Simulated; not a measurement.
**Effect of tensor shear ε_yz = −2.62 % on MgSe**

Consider MgSe in the wurtzite structure (space group P6_3mc, No. 186; a = 4.2573 Å, c = 6.8638 Å; a cell from a computed database, its experimental status unchecked). Axes: x lies along a and z along c of the hexagonal cell.

Modification: a pure shear with ε_yz = ε_zy = -0.0262; the atoms relax in the strained cell.

The values are results of plane-wave PAW DFT at the PBE level (unnamed code 420 eV), no spin-orbit coupling, earlier PAW set, not measurements. Settings: 9×9×5 k-points, 0.05 eV Fermi–Dirac smearing.

```json
[
 {"quantity": "volume per atom", "base": "26.93 Å³", "changed": "26.92 Å³", "shift": "-0.018 Å³"},
 {"quantity": "shortest interatomic distance", "base": "2.595 Å", "changed": "2.587 Å", "shift": "-0.0071 Å"},
 {"quantity": "energy relative to the base (free energy F)", "base": "0 meV/atom", "changed": "+3.4 meV/atom", "shift": "+3.4 meV/atom"},
 {"quantity": "pressure (mean of the normal stresses, compression positive)", "base": "0.00 GPa", "changed": "-0.02 GPa", "shift": "-0.02 GPa"},
 {"quantity": "band gap", "base": "2.55 eV", "changed": "2.46 eV", "shift": "-0.09 eV"},
 {"quantity": "gap character", "base": "direct at Γ", "changed": "direct at Γ", "shift": "–"},
 {"quantity": "valence-band top at Γ (three highest levels, from the VBM)", "base": "0.00, -0.07, -0.07 eV", "changed": "0.00, -0.15, -0.22 eV", "shift": "–"},
 {"quantity": "largest internal atomic displacement", "base": "–", "changed": "0.021 Å", "shift": "–"},
 {"quantity": "stress (xx, yy, zz, yz, xz, xy; compression positive)", "base": "–", "changed": "(0.00, -0.09, 0.03, 0.77, 0.00, 0.00) GPa", "shift": "–"}
]
```

Cost of the whole job for the changed cell (relaxation, final SCF and bands): around 3.0 core-minutes (rough).

No phonon test of stability was made. This is not the structure that MgSe has at room temperature and ambient pressure. k-point labels follow each cell's own Brillouin zone.
